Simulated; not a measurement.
Start from SnO (space group P4/nmm, No. 129; layered, stacked along the Cartesian z axis; relaxed with 0.1 eV smearing).

```
CELL_PARAMETERS angstrom
      3.76851     0.00000     0.00000
      0.00000     3.76851     0.00000
      0.00000     0.00000     4.55708
ATOMIC_POSITIONS crystal
  Sn 0.50000 0.00000 0.74617
  Sn 0.00000 0.50000 0.25383
  O  0.50000 0.50000 0.00000
  O  0.00000 0.00000 0.00000
```

Cartesian axes are those of the cell as printed.

Computed with Kohn–Sham DFT with the PBEsol-D3(BJ) functional, run with PAW and 420 eV plane waves, scalar-relativistic without spin-orbit coupling.

For the base:

```
Property   Result
--------  -------
Pressure  0.0 GPa
```

Modification: uniaxial strain ε_xx = +2.40 %, all other strain components held at zero; the atoms relax in the strained cell.

### Question
What does the calculation give for the energy relative to the base, pressure and largest internal atomic displacement after the change?

### Answer
The energy grows by 2.9 meV/atom; the pressure (mean of the normal stresses, compression positive) goes from zero to -1.6 GPa; the largest internal atomic displacement comes out as 0.021 Å.

Stability against distortions was not tested. The final runs are not spin-polarised.
